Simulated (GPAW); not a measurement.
A self-consistent single point of CdI2 (P-3m1, 3 atoms in the cell) with GPAW

Method: PBEsol, GPAW PAW datasets PBEsol (made by gpaw-setup) (plane waves; GPAW).

This input was run:

```python
from ase import Atoms
from ase.units import GPa
from gpaw import GPAW

atoms = Atoms(['Cd', 'I', 'I'],
              cell=[[4.291010, 0.000000, 0.000000],
                    [-2.145505, 3.716124, 0.000000],
                    [0.000000, 0.000000, 7.303580]],
              scaled_positions=[[0.000000, 0.000000, 0.000000],
                                [0.333333, 0.666667, 0.235790],
                                [0.666667, 0.333333, 0.764210]],
              pbc=True)

calc = GPAW(mode={'name': 'pw', 'ecut': 550},
            xc='PBEsol',
            kpts=(5, 5, 3),
            occupations={'name': 'fermi-dirac', 'width': 0.01},
            nbands=-8,
            convergence={'bands': -6},
            symmetry={'symmorphic': False, 'tolerance': 0.0005},
            maxiter=120,
            txt='-')

atoms.calc = calc

energy = atoms.get_potential_energy()
print('Energy (eV):', round(energy, 6))
forces = atoms.get_forces()
print('Forces (eV/Ang):')
print(forces.round(5))
stress = atoms.get_stress()
print('Stress (GPa, Voigt):', (stress / GPa).round(4))
```

Output (repeated stretches shortened):

```
Input parameters:
  convergence: {bands: -6}
  kpts: [5 5 3]
  maxiter: 120
  mode: {ecut: 550,
         name: pw}
  nbands: -8
  occupations: {name: fermi-dirac,
                width: 0.01}
  symmetry: {symmorphic: False,
             tolerance: 0.0005}
  xc: PBEsol

species:
  Cd:
    name: Cadmium
    Z: 48.0
    valence: 12
    core: 36
    charge: 0.0
    file: Cd.PBEsol.gz

    # Using partial waves for Cd as LCAO basis

  I:
    name: Iodine
    Z: 53.0
    valence: 7
    core: 46
    charge: 0.0
    file: I.PBEsol.gz

    # Using partial waves for I as LCAO basis

Reference energy: -539022.310916  # eV

Spin-paired calculation

Convergence criteria:
 Maximum [total energy] change in last 3 cyles: 0.0005 eV / valence electron
 Maximum integral of absolute [dens]ity change: 0.0001 electrons / valence electron
 Maximum integral of absolute [eigenst]ate change: 4e-08 eV^2 / valence electron
 Maximum number of scf [iter]ations: 120

Symmetries present (total): 12
Symmetries with fractional translations: 0
75 k-points: 5 x 5 x 3 Monkhorst-Pack grid
12 k-points in the irreducible part of the Brillouin zone
       k-points in crystal coordinates                weights
   0:     0.00000000    0.00000000    0.00000000          1/75
   1:     0.00000000    0.00000000    0.33333333          2/75
   2:     0.20000000    0.00000000   -0.33333333          6/75
   [... 7 lines left out ...]
          ...
  11:     0.40000000    0.40000000    0.33333333         12/75

Wave functions: Plane wave expansion
  Cutoff energy: 550.000 eV
  Number of coefficients (min, max): 3390, 3429
  Pulay-stress correction: 0.000000 eV/Ang^3 (de/decut=0.000000)

Occupation numbers: Fermi-Dirac:
  width: 0.0100  # eV

Eigensolver

Densities:
  Coarse grid: 24*24*40 grid
  Fine grid: 48*48*80 grid
  Total Charge: 0.000000

Density mixing:
  Method: separate
  Backend: pulay
  Linear mixing parameter: 0.05
  old densities: 5
  Damping of long wavelength oscillations: 50

Hamiltonian:
  XC and Coulomb potentials evaluated on a 48*48*80 grid
  External potential:
    NoExternalPotential

XC parameters: PBEsol with 2 nearest neighbor stencil

Number of atoms: 3
Number of atomic orbitals: 17
Number of bands in calculation: 21
Number of valence electrons: 26
Bands to converge: 15

Density initialized from atomic densities
  17 bands from LCAO basis set
  4 bands from random numbers

Atomic positions and initial magnetic moments

Positions:
   0 Cd     0.000000    0.000000    0.000000    ( 0.0000,  0.0000,  0.0000)
   1 I     -0.000002    2.477417    1.722111    ( 0.0000,  0.0000,  0.0000)
   2 I      2.145507    1.238707    5.581469    ( 0.0000,  0.0000,  0.0000)

Unit cell:
           periodic     x           y           z      points  spacing
  1. axis:    yes    4.291010    0.000000    0.000000    24     0.1548
  2. axis:    yes   -2.145505    3.716124    0.000000    24     0.1548
  3. axis:    yes    0.000000    0.000000    7.303580    40     0.1826

  Lengths:   4.291010   4.291010   7.303580
  Angles:   90.000000  90.000000 119.999998

Effective grid spacing dv^(1/3) = 0.1716

     iter     time        total  log10-change:
                         energy   eigst   dens
iter:   1 --:--:--    -6.832448   +0.01
iter:   2 --:--:--    -6.753504   -1.19  -1.32
iter:   3 --:--:--    -6.539419   -1.54  -1.36
iter:   4 --:--:--    -6.521131   -2.96  -1.57
iter:   5 --:--:--    -6.505262   -3.13  -1.73
iter:   6 --:--:--    -6.502573   -3.82  -2.13
iter:   7 --:--:--    -6.500822c  -3.63  -2.33
iter:   8 --:--:--    -6.500744c  -5.11  -3.02
iter:   9 --:--:--    -6.500515c  -4.33  -3.01
iter:  10 --:--:--    -6.500465c  -6.23  -3.45
iter:  11 --:--:--    -6.500450c  -6.75  -3.69
iter:  12 --:--:--    -6.500438c  -6.47  -3.73
iter:  13 --:--:--    -6.500432c  -6.64  -3.83
iter:  14 --:--:--    -6.500431c  -7.49c -3.94
iter:  15 --:--:--    -6.500429c  -6.83  -4.03c
iter:  16 --:--:--    -6.500429c  -7.79c -4.27c

Converged after 16 iterations.

Dipole moment: (-0.000000, -0.000000, -0.000000) |e|*Ang

Energy contributions relative to reference atoms: (reference = -539022.310916)

Kinetic:        +16.218050
Potential:      -14.858491
External:        +0.000000
XC:              -7.890077
Entropy (-ST):   -0.000000
Local:           +0.030088
SIC:             +0.000000
--------------------------
Free energy:     -6.500429
Extrapolated:    -6.500429

Showing only first 2 kpts
 Kpt  Band  Eigenvalues  Occupancy
  0    11      1.89292    2.00000
  0    12      1.89292    2.00000
  0    13      4.33408    0.00000
  0    14      6.35675    0.00000

  1    11      1.94603    2.00000
  1    12      1.94603    2.00000
  1    13      5.01875    0.00000
  1    14      6.35627    0.00000

Fermi level: 3.16824

Gap: 2.388 eV
Transition (v -> c):
  (s=0, k=1, n=12, [0.00, 0.00, 0.33]) -> (s=0, k=0, n=13, [0.00, 0.00, 0.00])
Direct/indirect transitions are different
Direct gap: 2.441 eV
Transition at: (s=0, k=0, n=12, [0.00, 0.00, 0.00])
Energy (eV): -6.500429

Forces in eV/Ang:
  0 Cd   -0.00000    0.00000    0.00000
  1 I     0.00000    0.00000   -0.22778
  2 I     0.00000   -0.00000    0.22778

Stress tensor:
     0.008699     0.000000     0.000000
     0.000000     0.008699    -0.000000
     0.000000    -0.000000     0.008178
Stress (GPa, Voigt): [ 1.3937  1.3937  1.3102 -0.      0.      0.    ]
```

The run converged in 16 iterations. GPAW prints stress with tension positive.

The starting cell comes from a database of computed structures (which also holds hypothetical and non-ambient phases and stackings), without a prior relaxation at this level. Spin-orbit coupling is off.
